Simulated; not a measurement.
## Effect of holes 1.0×10^22 cm⁻³ on MgO

Consider MgO in the rock salt structure (space group Fm-3m, No. 225; a = 4.214 Å).

It is then changed as follows: 0.187 holes added to each cell, a density of 1.0×10^22 cm⁻³, with a uniform compensating background at fixed cell and a 300 K Fermi–Dirac width.

All numbers come from DFT with PBEsol, PAW potentials and a 420 eV plane-wave cutoff, without spin-orbit coupling. Γ-centred 31×31×31 mesh, Fermi–Dirac width 0.0259 eV.

```json
[
 {"quantity": "gap between the host's bands", "base": "4.62 eV", "changed": "4.96 eV", "shift": "+0.34 eV"},
 {"quantity": "gap character", "base": "direct at Γ", "changed": "direct at Γ", "shift": "–"},
 {"quantity": "Fermi level relative to the doped band's edge (positive inside the band; to 0.05 eV)", "base": "–", "changed": "+0.30 eV", "shift": "–"}
]
```

Carriers are added with a uniform compensating background; total energy and stress of such cells depend on the potential's zero and are not compared. The doped cell was run without spin polarisation and with two atoms on their ideal sites, so neither magnetism of the oxygen 2p holes nor their self-trapping as polarons could appear.
